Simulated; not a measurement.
Cell and atoms of amorphous Si₁₂Ge₁₂O₄₈: The frame is taken from the quench, at a set temperature of 300 K (mean kinetic temperature of the stretch 332 K), run with the CHGNet potential and a short-range wall. O atoms were pushed apart under 1.9 Å during the dynamics, to hinder bonds among them. The volume is set by the preparation, not predicted. It is a model cell: composition and starting density were chosen by hand, and all elements were melted together. The stretch lasted under a few ps.

```xyz
72
Lattice="10.0974 0.0000 0.0000 0.0000 10.0974 0.0000 0.0000 0.0000 10.0974" Properties=species:S:1:pos:R:3 pbc="T T T"
Si     5.6743     4.0007     4.0559
Si     3.4686     1.6753     0.6034
Si     7.6075     0.4002     3.8610
Si     4.5844     1.0153     8.0444
Si     7.1691     3.9526     1.6061
Si     7.2358     6.3361     0.1275
Si     2.2831     4.3290     9.8120
Si     4.6852     0.2283     3.2320
Si     1.7245     6.8845     3.2398
Si     6.6556     8.7601     1.8161
Si     1.4164     7.7859     7.7941
Si     5.6144     8.6095     9.3914
Ge     7.8463     4.9607     6.0820
Ge     2.8797     4.3719     4.9712
Ge     9.2166     9.8926     8.1656
Ge     7.1613     0.4094     6.7966
Ge     9.3651     5.3374     3.4355
Ge     2.9597     7.2296     0.3019
Ge     1.9548     2.6799     7.4617
Ge     5.1208     6.3538     5.4614
Ge     9.7478     5.4619     8.5785
Ge     9.5286     2.4328     2.5594
Ge     3.1326     8.7032     5.3139
Ge     0.8555     1.1855    10.0870
O      4.9923     9.5310     8.1643
O      2.8329     4.0066     8.2894
O      0.1804     6.6745     2.7806
O      6.7282     4.7800     0.3080
O      8.8600     5.9300     5.0223
O      6.9230     3.7961     5.0724
O      2.7721     3.1505     0.7841
O      1.6719     3.2471     5.8055
O      1.7777     7.9592     4.5113
O      5.3097     5.6535     3.8648
O      7.9940     5.0219     2.5224
O      4.5863     1.8584     9.4463
O      3.0262     1.2023     7.3357
O      7.4364     9.6688     5.2485
O      7.5702     9.1869     7.9592
O      6.0306     1.0578     3.6517
O      0.4224     9.0320     7.4441
O      0.6962     2.2210     8.6479
O      2.1219     5.3190     3.6603
O      8.7284     4.4829     7.5359
O      4.8084     8.0698     5.3653
O      8.7429     1.2335     7.1534
O      1.6504     7.7942     9.4322
O      4.2728     8.2782     0.0783
O      6.4489     5.9449     6.6086
O      3.4881     0.0162     4.3125
O      5.8462     3.5187     2.5189
O      9.6048     0.1733     9.8569
O      8.7861     1.5005     3.9034
O      2.6838     8.2439     6.9382
O      5.1757     8.8465     2.6080
O      0.7340     4.7973     9.8663
O      4.3215     3.2889     4.6334
O      6.5579     9.4664     0.3797
O      2.4647     0.5097     0.0522
O      0.7279     1.4756     1.8120
O      7.1012     7.1632     1.5575
O      4.0188     1.0724     1.9949
O      0.1099     3.8169     3.1915
O      0.8569     6.2219     7.6583
O      8.2592     2.7753     1.3093
O      6.2793     7.2086     9.0993
O      5.7561     1.4717     7.0429
O      3.3207     5.5540     0.1510
O      2.5206     7.5488     2.0165
O      8.6571     6.4715     9.4738
O      7.9055     9.4497     2.6710
O      3.6191     5.5457     6.0986
```

Calculation: PBE, scalar-relativistic without spin-orbit coupling (plane waves to 420 eV, PAW). Sampling: the zone centre alone; Fermi-Dirac width 0.02 eV; no spin polarisation.

What static pressure (without the ions' kinetic part) does the frame have on this sampling and cutoff?

28.5 kbar

Give the forces on the atoms.


```json
[
 {"atom": "Si1", "Fx": "-0.97", "Fy": "0.77", "Fz": "-0.72"},
 {"atom": "Si2", "Fx": "1.87", "Fy": "-0.21", "Fz": "0.24"},
 {"atom": "Si3", "Fx": "-1.63", "Fy": "0.35", "Fz": "-0.08"},
 {"atom": "Si4", "Fx": "-2.29", "Fy": "-0.13", "Fz": "0.00"},
 {"atom": "Si5", "Fx": "-0.16", "Fy": "-0.40", "Fz": "1.57"},
 {"atom": "Si6", "Fx": "-2.05", "Fy": "1.86", "Fz": "-0.96"},
 {"atom": "Si7", "Fx": "2.40", "Fy": "0.74", "Fz": "0.14"},
 {"atom": "Si8", "Fx": "-0.02", "Fy": "-0.29", "Fz": "-1.50"},
 {"atom": "Si9", "Fx": "0.14", "Fy": "0.30", "Fz": "0.45"},
 {"atom": "Si10", "Fx": "0.35", "Fy": "-1.35", "Fz": "1.20"},
 {"atom": "Si11", "Fx": "-0.44", "Fy": "0.02", "Fz": "1.24"},
 {"atom": "Si12", "Fx": "0.18", "Fy": "1.60", "Fz": "-0.58"},
 {"atom": "Ge13", "Fx": "-1.58", "Fy": "0.61", "Fz": "0.13"},
 {"atom": "Ge14", "Fx": "0.54", "Fy": "-0.42", "Fz": "0.74"},
 {"atom": "Ge15", "Fx": "-0.68", "Fy": "0.84", "Fz": "0.48"},
 {"atom": "Ge16", "Fx": "0.12", "Fy": "0.20", "Fz": "-0.39"},
 {"atom": "Ge17", "Fx": "1.09", "Fy": "0.95", "Fz": "0.43"},
 {"atom": "Ge18", "Fx": "-0.36", "Fy": "0.45", "Fz": "1.94"},
 {"atom": "Ge19", "Fx": "1.95", "Fy": "-0.71", "Fz": "-0.18"},
 {"atom": "Ge20", "Fx": "-0.27", "Fy": "-0.06", "Fz": "1.50"},
 {"atom": "Ge21", "Fx": "-0.23", "Fy": "-0.66", "Fz": "1.43"},
 {"atom": "Ge22", "Fx": "-1.07", "Fy": "-2.94", "Fz": "-1.24"},
 {"atom": "Ge23", "Fx": "0.88", "Fy": "-0.52", "Fz": "-0.39"},
 {"atom": "Ge24", "Fx": "0.15", "Fy": "0.13", "Fz": "1.98"},
 {"atom": "O25", "Fx": "0.12", "Fy": "-0.23", "Fz": "0.42"},
 {"atom": "O26", "Fx": "-0.89", "Fy": "-0.81", "Fz": "0.06"},
 {"atom": "O27", "Fx": "-0.60", "Fy": "0.08", "Fz": "-0.11"},
 {"atom": "O28", "Fx": "-0.02", "Fy": "0.70", "Fz": "-1.00"},
 {"atom": "O29", "Fx": "0.52", "Fy": "-0.36", "Fz": "0.15"},
 {"atom": "O30", "Fx": "1.05", "Fy": "-0.69", "Fz": "0.27"},
 {"atom": "O31", "Fx": "-0.79", "Fy": "-0.11", "Fz": "-0.46"},
 {"atom": "O32", "Fx": "0.16", "Fy": "0.68", "Fz": "-0.39"},
 {"atom": "O33", "Fx": "-0.34", "Fy": "-1.11", "Fz": "-1.03"},
 {"atom": "O34", "Fx": "0.66", "Fy": "-0.89", "Fz": "0.16"},
 {"atom": "O35", "Fx": "-1.77", "Fy": "-0.04", "Fz": "-0.76"},
 {"atom": "O36", "Fx": "-0.17", "Fy": "-0.42", "Fz": "0.92"},
 {"atom": "O37", "Fx": "1.20", "Fy": "0.42", "Fz": "0.39"},
 {"atom": "O38", "Fx": "-0.06", "Fy": "0.39", "Fz": "0.59"},
 {"atom": "O39", "Fx": "0.24", "Fy": "0.05", "Fz": "0.07"},
 {"atom": "O40", "Fx": "1.30", "Fy": "-0.46", "Fz": "0.41"},
 {"atom": "O41", "Fx": "-0.28", "Fy": "-0.61", "Fz": "-0.34"},
 {"atom": "O42", "Fx": "-0.02", "Fy": "0.58", "Fz": "-0.62"},
 {"atom": "O43", "Fx": "0.74", "Fy": "-0.07", "Fz": "0.56"},
 {"atom": "O44", "Fx": "-0.10", "Fy": "-0.78", "Fz": "-0.33"},
 {"atom": "O45", "Fx": "0.02", "Fy": "-0.01", "Fz": "-0.07"},
 {"atom": "O46", "Fx": "-0.31", "Fy": "-0.43", "Fz": "0.14"},
 {"atom": "O47", "Fx": "-0.56", "Fy": "0.57", "Fz": "-0.98"},
 {"atom": "O48", "Fx": "-0.65", "Fy": "0.10", "Fz": "0.88"},
 {"atom": "O49", "Fx": "0.02", "Fy": "0.39", "Fz": "-0.40"},
 {"atom": "O50", "Fx": "-0.21", "Fy": "0.40", "Fz": "0.78"},
 {"atom": "O51", "Fx": "1.36", "Fy": "-0.07", "Fz": "-1.20"},
 {"atom": "O52", "Fx": "-1.31", "Fy": "-1.35", "Fz": "-0.52"},
 {"atom": "O53", "Fx": "0.16", "Fy": "0.56", "Fz": "-0.26"},
 {"atom": "O54", "Fx": "0.74", "Fy": "-0.05", "Fz": "0.46"},
 {"atom": "O55", "Fx": "1.40", "Fy": "0.77", "Fz": "0.24"},
 {"atom": "O56", "Fx": "-0.93", "Fy": "-0.55", "Fz": "0.18"},
 {"atom": "O57", "Fx": "-1.34", "Fy": "0.31", "Fz": "-0.01"},
 {"atom": "O58", "Fx": "-0.66", "Fy": "0.38", "Fz": "-1.10"},
 {"atom": "O59", "Fx": "-0.40", "Fy": "0.07", "Fz": "-0.41"},
 {"atom": "O60", "Fx": "-0.66", "Fy": "0.55", "Fz": "-0.99"},
 {"atom": "O61", "Fx": "-0.31", "Fy": "0.77", "Fz": "-0.63"},
 {"atom": "O62", "Fx": "0.18", "Fy": "0.60", "Fz": "-0.07"},
 {"atom": "O63", "Fx": "1.47", "Fy": "1.36", "Fz": "1.42"},
 {"atom": "O64", "Fx": "0.86", "Fy": "1.82", "Fz": "-2.29"},
 {"atom": "O65", "Fx": "-0.05", "Fy": "-0.53", "Fz": "0.02"},
 {"atom": "O66", "Fx": "1.14", "Fy": "-2.55", "Fz": "0.72"},
 {"atom": "O67", "Fx": "1.31", "Fy": "0.71", "Fz": "-1.10"},
 {"atom": "O68", "Fx": "-0.43", "Fy": "-0.80", "Fz": "-0.09"},
 {"atom": "O69", "Fx": "0.36", "Fy": "-0.23", "Fz": "-0.57"},
 {"atom": "O70", "Fx": "0.77", "Fy": "0.07", "Fz": "0.43"},
 {"atom": "O71", "Fx": "-0.86", "Fy": "-0.60", "Fz": "-0.69"},
 {"atom": "O72", "Fx": "0.01", "Fy": "0.27", "Fz": "-0.27"}
]
```
(forces in eV/Å)
